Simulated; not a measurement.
# A computed series for BP: point defects

Take an 8-atom supercell of BP in the zinc blende structure (space group F-43m, No. 216) at its relaxed geometry as the base.

```yaml
crystal:
  lattice:
    - [-4.52021, 0.00000, 0.00000]
    - [0.00000, 0.00000, 4.52021]
    - [0.00000, 4.52021, 0.00000]
  atoms:
    - { symbol: P, position: [0.25000, 0.75000, 0.75000] }
    - { symbol: P, position: [0.75000, 0.75000, 0.25000] }
    - { symbol: P, position: [0.75000, 0.25000, 0.75000] }
    - { symbol: P, position: [0.25000, 0.25000, 0.25000] }
    - { symbol: B, position: [0.00000, 0.00000, 0.00000] }
    - { symbol: B, position: [0.50000, 0.00000, 0.50000] }
    - { symbol: B, position: [0.50000, 0.50000, 0.00000] }
    - { symbol: B, position: [0.00000, 0.50000, 0.50000] }
```

One neutral defect a cell, atoms relaxed at fixed cell.

All numbers come from PBEsol, scalar-relativistic without spin-orbit coupling.

```json
[
 {"change": "perfect supercell", "largest displacement of a host atom from its site in the perfect cell": "–", "pressure": "0.0 GPa"},
 {"change": "P vacancy, symmetric start", "largest displacement of a host atom from its site in the perfect cell": "0.13 Å", "pressure": "-2.6 GPa"},
 {"change": "Li interstitial (started 1.96 Å from the nearest host atom), symmetric start", "largest displacement of a host atom from its site in the perfect cell": "0.09 Å", "pressure": "12.5 GPa"},
 {"change": "P on a B site (antisite)", "largest displacement of a host atom from its site in the perfect cell": "0.18 Å", "pressure": "17.1 GPa"},
 {"change": "P interstitial (started 1.96 Å from the nearest host atom)", "largest displacement of a host atom from its site in the perfect cell": "1.13 Å", "pressure": "30.8 GPa"},
 {"change": "B vacancy, symmetric start", "largest displacement of a host atom from its site in the perfect cell": "0.00 Å", "pressure": "-4.0 GPa"}
]
```

Other magnetic orders, which the real material may have, were not ruled out. The cell is small, so the values are those of an ordered compound at a high defect concentration; dilute-limit values will differ. A case with no gap was solved on a k-mesh chosen for an insulator, which is coarse for it. Defects with a symmetric start kept the site's symmetry and may sit on a saddle; the others started slightly shaken. Seeded moments were not kept for P vacancy, Li interstitial (started 1.96 Å from the nearest host atom), P on a B site (antisite) and P interstitial (started 1.96 Å from the nearest host atom).
